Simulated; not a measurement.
We consider CaZrN₂ (R-3m, No. 166; start mp-1029267), described by HSE06 form with 20 % exact exchange (PAW).

Numerical settings: plane-wave cutoff 460 eV, 8×8×8 k mesh, Fermi–Dirac smearing 0.01 eV, scalar-relativistic PAW data made under PBE.

Cell (relaxed with PBEsol):

CaZrN$_{2}$ is modelled in the trigonal space group R-3m, hexagonal axes (No. 166), Pearson symbol hR4. Cell: a = b = 3.286 Å, c = 16.668 Å, α = β = 90.00°, γ = 120.00°. Ca on 3a sees 6 N at 2.469 Å (octahedral). Zr on 3b is surrounded by 6 N at 2.244 Å (octahedral). N on 6c is surrounded by 3 Zr at 2.244 Å and 3 Ca at 2.469 Å (octahedral). (Neighbours: up to the widest gap in distance over summed covalent radii, below 1.35, at either atom; cation-cation and far metal-metal contacts left out.)
(The calculation used a cell of 4 atoms; values per cell refer to that cell.)

Q: Give the computed band gap, smallest direct gap on the k points sampled and direct gap at Γ.

A: 
band gap: 1.17 eV (on the SCF k mesh)
smallest direct gap on the k points sampled: 1.87 eV
direct gap at Γ: 3.59 eV

Note: cell and atoms aren't relaxed at this level (largest force 0.08 eV/Å, pressure 3.0 GPa).

Spin–orbit coupling is not included.

The result took about 5 core-minutes (a rough figure).

A start named mp-… is a Materials Project structure, which can be a computed phase never made.

The program is a first-principles code.
